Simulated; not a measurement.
A computed series for CsPbCl3: element substitutions

Base system: CsPbCl3 in the cubic perovskite structure (space group Pm-3m, No. 221; a = 5.736 Å).

Each row replaces one element on all its sites; cell and atoms are relaxed.

Method: PBE, without spin-orbit coupling, earlier PAW set.

```tsv
variant	density	shortest interatomic distance
base	3.93 g/cm³	2.868 Å
Pb → Si	3.12 g/cm³	2.611 Å
Cs → H	3.29 g/cm³	2.708 Å
Cs → La	4.22 g/cm³	2.813 Å
```

The magnetic state is the one reached from the starting moments; the real material's order can differ, and small cells can't hold many antiferromagnetic ones. Whether these cells are dynamically stable was not tested. As relaxed here, CsSiCl3, PbHCl3 and LaPbCl3 are hypothetical phases, not in the database extracts checked. Spin-polarised in the final run: PbHCl3 and LaPbCl3; the other runs are not. Many cubic perovskites are stable only at high temperature; tilts and polar distortions were not tested. This is not the structure that CsPbCl3 has at room temperature and ambient pressure.
